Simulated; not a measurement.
Levels about the gap of amorphous Si30N45Ta3 (78 atoms in a cell of 886 Å³, 3.78 g/cm³; zone centre alone, so wide bands show as single levels with stretches between that a denser mesh fills), at the geometry that PBE relaxed, where it gives 3.4 GPa on a denser mesh. The participation number counts the atoms over which a state spreads; weights are charges in smoothed Voronoi cells. The levels come from a single point, so bond lengths are those of that geometry. Method of the levels: PBE, scalar-relativistic without spin-orbit coupling. Sampling: the zone centre alone; Fermi-Dirac width 0.02 eV; no spin polarisation. At PBE the highest filled level is localised (a band-tail or defect state), and the lowest empty level, 1.88 eV above it at the zone centre, spreads over about 7 atoms with half its weight on Ta.

A CHGNet melt-quench gave the starting glass, which DFT then relaxed. N atoms were pushed apart under 1.9 Å during the dynamics, to hinder bonds among them. The hot cell started wider than the set density and was brought back towards it in steps. It is the lowest in DFT energy of 2 quenches. It is a model cell: composition and starting density were chosen by hand, and all elements were melted together. No dispersion term was used. Its density started from a set value of 3.78 and ended at 3.78 g/cm³. The simulated quench (nominally 380 K/ps over its main leg) is rapid and tends to freeze in more defects than a deposited or slowly cooled glass has. One small periodic cell is one sample of the glass; other quenches scatter about these values. The volume was held where the preparation left it and the shape relaxed, at a PBE pressure of 3.4 GPa. Stress components on the final sampling reach 3.4 GPa. On a 2×2×2 Γ-centred mesh force components of up to 0.22 eV/Å stay, since the relaxation ran on the zone centre alone.

| E - E(highest filled), eV | filling | participation number | largest on | weight N | weight Ta | weight Si |
|---|---|---|---|---|---|---|
| -0.51 | filled | 11.8 | N, 3 neighbours | 0.86 | 0.03 | 0.10 |
| -0.46 | filled | 16.8 | N, 2 neighbours | 0.88 | 0.02 | 0.10 |
| -0.34 | filled | 14.9 | N, 3 neighbours | 0.88 | 0.03 | 0.09 |
| -0.29 | filled | 15.3 | N, 3 neighbours | 0.89 | 0.01 | 0.10 |
| -0.25 | filled | 15.1 | N, 2 neighbours | 0.88 | 0.02 | 0.10 |
| -0.17 | filled | 11.9 | N, 2 neighbours | 0.87 | 0.05 | 0.09 |
| 0.00 | filled | 3.6 | N, 2 neighbours | 0.88 | 0.01 | 0.11 |
| 1.88 | empty | 7.4 | Ta, 5 neighbours | 0.38 | 0.50 | 0.12 |
| 2.07 | empty | 7.6 | Ta, 6 neighbours | 0.37 | 0.49 | 0.15 |
| 2.35 | empty | 16.6 | Ta, 5 neighbours | 0.42 | 0.32 | 0.26 |
| 2.42 | empty | 8.6 | Ta, 5 neighbours | 0.39 | 0.45 | 0.16 |
| 2.49 | empty | 20.6 | Ta, 6 neighbours | 0.45 | 0.28 | 0.27 |
| 2.84 | empty | 14.3 | Ta, 5 neighbours | 0.41 | 0.39 | 0.20 |
| 2.91 | empty | 17.8 | Ta, 6 neighbours | 0.40 | 0.36 | 0.24 |

Most localised among these is the filled level at +0.00 eV, on a N atom, which has 2 neighbours (Si 1.63 Å, Si 1.64 Å).
